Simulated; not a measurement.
**KTaO3: response to strain**

The reference is KTaO3 in the cubic perovskite structure (space group Pm-3m, No. 221; a = 3.989 Å). Axes: x, y, z lie along the cube axes.

Strains are applied to the cell; under biaxial strain the out-of-plane vector relaxes. Symmetry holds every atom on an inversion centre, so the polar off-centring of Ta that stretching favours in KTaO3 is left out.

All numbers come from r2SCAN, no SOC, earlier PAW set.

Notes on the quantities. energy relative to the base: free energy F.

```tsv
change	volume per atom	energy relative to the base	band gap	smallest direct gap
base	12.70 Å³	0 meV/atom	2.64 eV	3.30 eV
biaxial strain −1.16 %, plane normal [001], relaxed out of plane	12.46 Å³	+5.7 meV/atom	2.67 eV	3.32 eV
biaxial strain +3.15 %, plane normal [001], relaxed out of plane	13.37 Å³	+36 meV/atom	2.41 eV	3.09 eV
biaxial strain −4.49 %, plane normal [111], relaxed out of plane	12.03 Å³	+65 meV/atom	2.56 eV	3.06 eV
isotropic strain −1.22 %	12.24 Å³	+12 meV/atom	2.74 eV	3.37 eV
isotropic strain +1.29 %	13.20 Å³	+12 meV/atom	2.54 eV	3.20 eV
isotropic strain +5.40 %	14.87 Å³	+182 meV/atom	2.20 eV	2.87 eV
uniaxial strain ε_zz = +5.92 %	13.45 Å³	+52 meV/atom	2.40 eV	2.99 eV
tensor shear ε_xz = −3.10 %	12.69 Å³	+17 meV/atom	2.48 eV	3.00 eV
```

With Ta present, leaving out spin-orbit coupling can change the band edges. Whether these cells are dynamically stable was not tested.
